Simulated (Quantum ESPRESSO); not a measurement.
Quantum ESPRESSO run on SnTe in a hypothetical zinc-blende structure (F-43m, 2 atoms in the cell; SnTe is rock salt at ambient conditions): self-consistent single point.

Level of theory: PBEsol, PseudoDojo standard norm-conserving (PBESOL) pseudopotentials (plane waves; Quantum ESPRESSO 7.5).

The change in words: lattice scaled by 0.98. Reference geometry:
```xyz
2
Lattice="0.0000 3.6111 3.6111 3.6111 0.0000 3.6111 3.6111 3.6111 0.0000" Properties=species:S:1:pos:R:3 pbc="T T T"
Sn     0.0000     0.0000     0.0000
Te     5.4167     5.4167     5.4167
```

Reference input (self-consistent single point, DFT, PBEsol, plane waves, PseudoDojo standard norm-conserving (PBESOL) pseudopotentials): ecutwfc = 85 Ry; occupations = smearing; smearing = fermi-dirac; degauss = 0.0073499 Ry; potentials = {Sn: Sn.upf, Te: Te.upf}; K_POINTS = automatic 7 7 7 0 0 0; conv_thr = 1e-10 Ry; mixing_beta = 0.5. This run's input differs from it in these lines:

```diff
@@ -25,5 +25,5 @@
 CELL_PARAMETERS {angstrom}
-   0.0000000000     3.6111450000     3.6111450000
-   3.6111450000     0.0000000000     3.6111450000
-   3.6111450000     3.6111450000     0.0000000000
+   0.0000000000     3.5389220000     3.5389220000
+   3.5389220000     0.0000000000     3.5389220000
+   3.5389220000     3.5389220000     0.0000000000
 ATOMIC_POSITIONS {alat}
```

Output, abridged:

```
     Self-consistent Calculation

     iteration #  1     ecut=    85.00 Ry     beta= 0.50

     Threshold (ethr) on eigenvalues was too large:
     Diagonalizing with lowered threshold

     total energy              =    -366.51587274 Ry
     estimated scf accuracy    <       0.03224064 Ry

     iteration #  2     ecut=    85.00 Ry     beta= 0.50

     total energy              =    -366.52257283 Ry
     estimated scf accuracy    <       0.00494764 Ry

     iteration #  3     ecut=    85.00 Ry     beta= 0.50

     total energy              =    -366.52337081 Ry
     estimated scf accuracy    <       0.00059242 Ry

   [... 5 blocks of this kind left out ...]

     iteration #  9     ecut=    85.00 Ry     beta= 0.50

     total energy              =    -366.52341133 Ry
     estimated scf accuracy    <          1.2E-10 Ry

     iteration # 10     ecut=    85.00 Ry     beta= 0.50
     End of self-consistent calculation

     the Fermi energy is     5.6980 ev

!    total energy              =    -366.52341133 Ry
     estimated scf accuracy    <          5.2E-11 Ry
     smearing contrib. (-TS)   =      -0.00120941 Ry
     internal energy E=F+TS    =    -366.52220192 Ry

     convergence has been achieved in  10 iterations

     Forces acting on atoms (cartesian axes, Ry/au):

     atom    1 type  1   force =     0.00000000    0.00000000    0.00000000
     atom    2 type  2   force =     0.00000000    0.00000000   -0.00000000

     Total force =     0.000000     Total SCF correction =     0.000000

          total   stress  (Ry/bohr**3)                   (kbar)     P=       -0.31
  -0.00000211  -0.00000000  -0.00000000           -0.31       -0.00       -0.00
  -0.00000000  -0.00000211  -0.00000000           -0.00       -0.31       -0.00
  -0.00000000  -0.00000000  -0.00000211           -0.00       -0.00       -0.31

   JOB DONE.
```

The run converged in 10 iterations. Against the reference run the free energy goes down by 13.4 meV/atom and the pressure goes from -1.47 to -0.03 GPa.

The starting cell comes from a database of computed structures (which also holds hypothetical and non-ambient phases and stackings), without a prior relaxation at this level. For this run, on top of that: lattice scaled by 0.98. The run gives no clean gap (levels at the Fermi energy touch, overlap or are partly filled at this smearing), which alone does not show that the compound is a metal.

Cost on one core of a shared machine: roughly 40 s.
